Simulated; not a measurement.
GaN (P6_3mc), PBE with spin-orbit coupling, rigid bands. Condition of this run: functional PBE, cell relaxed with it. Band gap 1.71 eV, N_c = 1.65e18 cm⁻³ and N_v = 8.96e19 cm⁻³ at 300 K, conductivity masses along y (a = (3.22, 0.00, 0.00) Å; b = (-1.61, 2.79, 0.00) Å; c = (0.00, 0.00, 5.24) Å) of 0.172 mₑ (electrons) and 1.52 mₑ (holes). Take k_BT = 0.02585 eV.

Find the intrinsic carrier density and the intrinsic Fermi level.

n_i = √(N_c N_v) exp(−E_g/2k_BT) = 1.22e19 × exp(−33.07) = 5.3e4 cm⁻³. The level lies (k_BT/2) ln(N_v/N_c) = 52 meV from mid-gap (positive towards the conduction band). Each 0.1 eV added to the gap lowers n_i by a factor of 6.9.

What built-in voltage has an abrupt junction with N_A = 1e16 and N_D = 1e17 cm⁻³, all dopants ionised?

V_bi = E_g/e − (k_BT/e) ln(N_c N_v/(N_A N_D)) = 1.71 − 0.02585 × 11.90 = 1.40 V, for the computed gap.

A film of it is 5 nm thick, with its normal along the direction named. Estimate the confinement energies in an infinite well.

ħ²π²/(2m t²) = 0.376 eV·nm²/(m/mₑ × t²) gives 87.4 meV for electrons and 9.90 meV for holes, so the gap would widen to about 1.81 eV. Finite barriers and nonparabolic bands lower this, and with several valleys or bands the heaviest mass along the normal sets the lowest level, not this average.

Rigid bands with the computed gap; masses take one relaxation time for all states.
